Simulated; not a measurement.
Starting structure for a constructed model of the (100) surface of fcc Ni, ferromagnetic, a layer of Sn in place of the second plane (bottom of the slab: a bare face, its two planes held).

```
CELL_PARAMETERS angstrom
      2.48857     0.00000     0.00000
      0.00000     2.48857     0.00000
      0.00000     0.00000    25.00000
ATOMIC_POSITIONS crystal
  Ni 0.50000 0.50000 0.32043
  Ni 0.00000 0.00000 0.39082
  Ni 0.50000 0.50000 0.46121
  Ni 0.00000 0.00000 0.53159
  Sn 0.50000 0.50000 0.60558
  Ni 0.00000 0.00000 0.67957
```

Calculation: PBE (plane waves to 420 eV, PAW).

Slab: 6 atoms, 9.0 Å thick at the start (thin: gaps and levels are the slab's own); k 15x15x1, smearing 0.1 eV, dipole-corrected; 2 atoms held, the rest relaxed; symmetry of the start imposed; spin-polarised, no spin-orbit, no U. Held atoms (counted from 1): 1, 2.

Which atoms move most when this structure relaxes, how far, and what energy is gained?

the energy falls by 0.28 eV. The run ends with a moment of 2.3 μB a cell. It is one candidate, not shown to be the stable structure of the face. Moves over a fifth of the largest (Å, atoms counted from 1):

```tsv
atom	Δx	Δy	Δz
Ni6	0.00	0.00	0.53
Sn5	0.00	0.00	0.32
```

Path of the relaxation:

```tsv
step	E − E_final (eV)	largest force component (eV/Å)
1	0.278	1.113
2	0.081	0.511
3	0.010	0.132
4	0.001	0.033
5	0.000	0.002
```
